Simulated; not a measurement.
Band offset of CaS/AgBr (001) on CaS by the potential line-up, from a (001) superlattice of 6 layers of CaS and 6 of AgBr (both in the rock salt type), in-plane lattice that of CaS; the cell holds Ca6S6Ag6Br6. Offsets are the edge of AgBr less that of CaS.

Levels used, each named beside its values: PBE (plane waves to 420 eV, PAW); HSE06 (plane waves to 420 eV, PAW). Geometries and values that name no level are of the first. No spin–orbit coupling; PBE gaps are too small against experiment. Its k-point mesh 6×6×1, Fermi–Dirac width 0.01 eV. HSE06 ran on meshes of its own (4×4×1, 5×5×4); its edges and gaps are taken over the mesh and over extra points off it, mostly where PBE has its edges.

| quantity (eV) | CaS | AgBr |
|---|---|---|
| valence edge over the bulk's mean potential (HSE06) | 2.030 | 1.947 |
| conduction edge over the same (HSE06) | 5.464 | 3.820 |

In the superlattice the mean electrostatic potential energy in AgBr lies +0.945 eV against that in CaS (PBE).

### Question
Work out the offsets and the type of alignment.

### Answer
Valence: 1.947 − (2.030) + (+0.945) = +0.86 eV. Conduction: 3.820 − (5.464) + (+0.945) = -0.70 eV. The junction is type I (straddling).
